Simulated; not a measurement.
Some atoms of an NVE trajectory of InSb (zinc blende), cell In32Sb32, with the crystal as the starting point [in the run: it stayed crystalline; mean temperature 602 K (target 600 K); density 5.20 g/cm³, volume +11 % from the start crystal's, which is not thermal expansion alone: the start cell, a = 6.48 Å, is smaller than PBE's own, and the run sampled the Γ point only]; time step 4.0 fs, velocity Verlet. All values below come from PBE (plane waves, PAW). On the run's last frame a denser k-mesh moved the forces by 0.054 eV/Å rms, the static pressure by -0.58 GPa and the free energy by -58 meV/atom, which is about how far such values are converged.

```
atom  mass (u)                 x y z (Å)                       v (Å/fs)                F (eV/Å)
----  --------  ------------------------  -----------------------------  ----------------------
In4    114.818   3.47959 3.19097 0.04437  -0.003738 -0.000879 -0.000018    0.3057 0.2425 0.3878
In12   114.818   3.71104 3.44163 6.92538  -0.003065 -0.000671 -0.001481   0.0346 -0.6640 0.3821
Sb13   121.760  1.85848 1.57983 11.82515    0.005426 0.004528 -0.000859   0.2481 0.3091 -1.2497
In18   114.818   0.56479 9.97336 3.32969    0.002557 0.002424 -0.003282  -1.0937 0.2318 -0.4900
Sb23   121.760   4.79982 8.45752 1.55526   -0.003294 0.002628 -0.002946   1.1862 -0.3502 0.1538
In25   114.818   0.15257 6.91889 6.83459  -0.001013 -0.000897 -0.001872  0.4579 -0.6272 -0.3116
Sb30   121.760  1.39137 11.64984 8.43714    0.001495 0.000059 -0.001581  0.3803 -0.0520 -0.2911
In34   114.818   6.87789 3.40731 3.39291   -0.000213 -0.000079 0.001069    0.5140 0.1282 0.1401
```

Question: Give their positions one step later.

Answer: x' = x + vΔt + FΔt²/(2m), with 1 eV/(Å·u) = 0.0096485 Å/fs².
```json
[
 {"atom": "In4", "x' y' z' (Å)": "3.46485 3.18762 0.04456"},
 {"atom": "In12", "x' y' z' (Å)": "3.69880 3.43850 6.91971"},
 {"atom": "Sb13", "x' y' z' (Å)": "1.88034 1.59814 11.82092"},
 {"atom": "In18", "x' y' z' (Å)": "0.57429 9.98321 3.31623"},
 {"atom": "Sb23", "x' y' z' (Å)": "4.78740 8.46781 1.54357"},
 {"atom": "In25", "x' y' z' (Å)": "0.14882 6.91488 6.82689"},
 {"atom": "Sb30", "x' y' z' (Å)": "1.39759 11.65004 8.43063"},
 {"atom": "In34", "x' y' z' (Å)": "6.87738 3.40708 3.39728"}
]
```
